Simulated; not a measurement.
# AlP: biaxial strain −2.45 %, plane normal [111], relaxed out of plane

The parent structure is AlP in the zinc blende structure (space group F-43m, No. 216; a = 5.479 Å). Axes: x, y, z lie along the cube axes.

One thing is altered: compressive biaxial strain of 2.45 % in the plane normal to [111], as in epitaxy on a mismatched substrate; the out-of-plane cell vector and the atoms relax.

All numbers come from r2SCAN (PAW; 500 eV plane waves; no spin-orbit coupling). Settings: 10×10×10 k-points, 0.05 eV Fermi–Dirac smearing.

```tsv
quantity	base	changed	shift
volume per atom	20.56 Å³	19.82 Å³	-0.74 Å³
shortest interatomic distance	2.372 Å	2.337 Å	-0.035 Å
energy relative to the base (free energy F)	0 meV/atom	+16 meV/atom	+16 meV/atom
pressure (mean of the normal stresses, compression positive)	0.00 GPa	3.53 GPa	+3.535 GPa
band gap	1.93 eV	1.69 eV	-0.234 eV
gap character	–	indirect, Γ → F	–
smallest direct gap	3.91 eV	3.86 eV	-0.05 eV
valence-band top at Γ (three highest levels, from the VBM)	0.00, 0.00, 0.00 eV	0.00, 0.00, -0.37 eV	–
valley order (the lowest conduction-band minima on the path, energy above the VBM, named in the base's zone)	X along ⟨100⟩ 1.93 eV; L along ⟨111⟩ 3.28 eV	X along [100] 1.69 eV; L along [1-11] 3.18 eV	–
out-of-plane strain	–	+1.31 %	–
ratio −ε⊥/ε∥	–	0.53	–
mean in-plane stress (compression positive)	–	+5.3 GPa	–
```

No phonon test of stability was made. Labels are those of the standard path for the cell's own space group.
